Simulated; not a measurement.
A geometry from early in the relaxation of a constructed model of the (111) surface of fcc Al, a pseudomorphic layer of Sn in the other hollow (bottom of the slab: a bare face, its two planes held).

```xyz
7
Lattice="2.8581 0.0000 0.0000 -1.4290 2.4752 0.0000 0.0000 0.0000 30.0000" Properties=species:S:1:pos:R:3 pbc="T T T"
Al     0.0000     1.6501     8.0848
Al     1.4290     0.8251    10.4184
Al     0.0000     0.0000    12.7520
Al     0.0000     1.6501    15.0857
Al     1.4290     0.8251    17.4193
Al     0.0000     0.0000    19.7529
Sn     1.4290     0.8251    21.9152
```

Slab: 7 atoms, 13.8 Å thick at the start with caps and adatoms (thin: gaps and levels are the slab's own); k 15x15x1, smearing 0.1 eV, dipole-corrected; one frame; held to the start's symmetry, so lower structures may exist; no spin, no spin-orbit, no U.

Which of the free atoms feel forces over three tenths of the largest in PBE, and what are they? Held atoms (counted from 1): 1, 2.



```tsv
atom	Fx (eV/Å)	Fy	Fz
Sn7	0.00	0.00	2.25
Al6	0.00	0.00	-2.22
```
